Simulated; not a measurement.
The parent structure is CdTe in the zinc blende structure (space group F-43m, No. 216; a = 6.618 Å).

Calculations: DFT with PBE, PAW potentials and a 420 eV plane-wave cutoff, no spin-orbit coupling.

Before the change:

| Quantity | Result |
|---|---|
| Gap character | direct at Γ |

Now apply this change: 0.0507 holes added to each cell, a density of 7.0×10^20 cm⁻³, with a uniform compensating background at fixed cell and a 300 K Fermi–Dirac width.

Task: What does the calculation give for the Fermi level from band edge and gap character after the change?

Result: The Fermi level relative to the doped band's edge (positive inside the band; to 0.05 eV) comes out as +0.15 eV; the gap character stays direct at Γ.

Charged cell with a jellium background: band edges are those of the host's band count, and energies are not comparable with the neutral cell. Spin-orbit coupling is missing from the scalar runs, and it is large for Te. Relaxations keep the symmetry of their start, so a distortion to a lower symmetry or another phase is not found.
